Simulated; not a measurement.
The reference is Sn in the diamond structure (space group Fd-3m, No. 227; relaxed with 0.1 eV smearing).

```
CELL_PARAMETERS angstrom
      0.00000     3.32808     3.32808
      3.32808     0.00000     3.32808
      3.32808     3.32808     0.00000
ATOMIC_POSITIONS crystal
  Sn 0.00000 0.00000 0.00000
  Sn 0.25000 0.25000 0.25000
```

Cartesian axes are those of the cell as printed.

Method: Kohn–Sham DFT with the PBE functional, run with PAW and 420 eV plane waves, no spin-orbit coupling.

Before the change:

| Item | Value |
|---|---|
| Pressure | 0.0 GPa |

Modification: tensile biaxial strain of 0.83 % in the plane normal to [111], as in epitaxy on a mismatched substrate; the out-of-plane cell vector and the atoms relax.

**Question.** What does the calculation give for the energy relative to the base, pressure and ratio −ε⊥/ε∥ after the change?

**Answer.** The energy increases by 1.2 meV/atom; the pressure (mean of the normal stresses, compression positive) goes from zero to -0.4 GPa; the ratio −ε⊥/ε∥ amounts to 0.55.

Whether these cells are dynamically stable was not tested.
